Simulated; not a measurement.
Starting structure for a constructed model of the (0001) surface of hcp Hf, a layer of Mo in place of the second plane (bottom of the slab: a bare face, its two planes held).

```xyz
6
Lattice="3.2049 0.0000 0.0000 -1.6024 2.7755 0.0000 0.0000 0.0000 28.5000" Properties=species:S:1:pos:R:3 pbc="T T T"
Hf     1.6024     0.9252     8.0419
Hf     0.0000     1.8503    10.5756
Hf     1.6024     0.9252    13.1092
Hf     0.0000     1.8503    15.6428
Mo     1.6024     0.9252    18.0504
Hf     0.0000     1.8503    20.4581
```

Computed with PBE (plane waves to 420 eV, PAW).

Slab: 6 atoms, 12.4 Å thick at the start; k 13x13x1, smearing 0.1 eV, dipole-corrected; 2 atoms held, the rest relaxed; held to the start's symmetry, so lower structures may exist; no spin, no spin-orbit, no U. Held atoms (counted from 1): 1, 2.

Which atoms move most when this structure relaxes, how far, and what energy is gained?

the energy falls by 0.52 eV. It is one candidate, not shown to be the stable structure of the face. Moves over a fifth of the largest (Å, atoms counted from 1):

```tsv
atom	Δx	Δy	Δz
Hf6	0.00	0.00	-0.60
Mo5	0.00	0.00	-0.20
```

Path of the relaxation:

```tsv
step	E − E_final (eV)	largest force component (eV/Å)
1	0.521	1.387
2	0.161	0.920
3	0.032	0.262
4	0.005	0.162
5	0.000	0.035
6	0.000	0.005
```
